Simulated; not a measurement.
Amorphous Ta16O37N2, 55 atoms at 7.52 g/cm³, one PBE-relaxed geometry, zone centre. Methods: PBE, scalar-relativistic without spin-orbit coupling; r2SCAN, scalar-relativistic without spin-orbit coupling; HSE06, scalar-relativistic without spin-orbit coupling. Plane waves to 420 eV (r2SCAN 500 eV); exact exchange is cut at the cell's faces. At PBE the levels at the filled edge of the gap are localised (band-tail or defect states), and the nearest spread-out levels lie 3.1 eV apart at the zone centre. All rungs ran without spin polarisation.

It comes from a melt-quench run on a machine-learned potential (CHGNet), relaxed afterwards by DFT. O and N atoms were pushed apart under 1.9 Å during the dynamics, to hinder bonds among them. The hot cell started wider than the set density and was brought back towards it in steps. It is the lowest in DFT energy of 2 quenches. It is a model cell: composition and starting density were chosen by hand, and all elements were melted together. No dispersion term was used. Its density ended at the set value, 7.52 g/cm³. The simulated quench (nominally 300 K/ps over its main leg) is rapid and tends to freeze in more defects than a deposited or slowly cooled glass has. A cell of this size samples the disorder only roughly. The volume was held where the preparation left it, at a PBE pressure of -0.4 GPa (tension). Stress components on the final sampling reach 2.1 GPa.

The relaxation ran on the zone centre alone. At PBE the level gap is 2.54 eV on a 2×2×2 Γ-centred mesh, and the spacing at the zone centre alone 2.62 eV.

Question: What zone-centre spacing does r2SCAN give, roughly?

Answer: 2.94 eV (+0.32 eV against PBE).

Question: What zone-centre spacing does HSE06 give, roughly?

Answer: 3.85 eV (+1.23 eV against PBE).

The highest filled and the lowest empty state spread over these numbers of atoms (participation numbers): PBE: 5.4 and 10.2; r2SCAN: 4.8 and 9.6; HSE06: 4.1 and 10.1.
